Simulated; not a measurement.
The reference is ZnSe in the zinc blende structure (space group F-43m, No. 216).

```
ZnSe
1.0
    0.00000     2.81667     2.81667
    2.81667     0.00000     2.81667
    2.81667     2.81667     0.00000
Zn Se
1 1
Direct
  0.00000   0.00000   0.00000
  0.25000   0.25000   0.25000
```

Cartesian axes are those of the cell as printed.

The values are results of Kohn–Sham DFT with the PBEsol functional, run with PAW and 420 eV plane waves, no SOC, not measurements.

The change: uniaxial strain ε_zz = −2.00 %, all other strain components held at zero; the atoms relax in the strained cell.

**Question.** Predict the stress tensor and what it implies for the stiffness.

**Answer.** Stress of the strained cell less that of the base (GPa, compression positive):
```
   1.14    0.00    0.00
   0.00    1.14    0.00
   0.00    0.00    1.83
```

Then −Δσ_ii/ε with ε = -0.0200 gives secant stiffness values (nonlinear terms included at this strain): C33 ≈ 91 GPa, C13 ≈ 57 GPa and C23 ≈ 57 GPa.

No phonon test of stability was made.
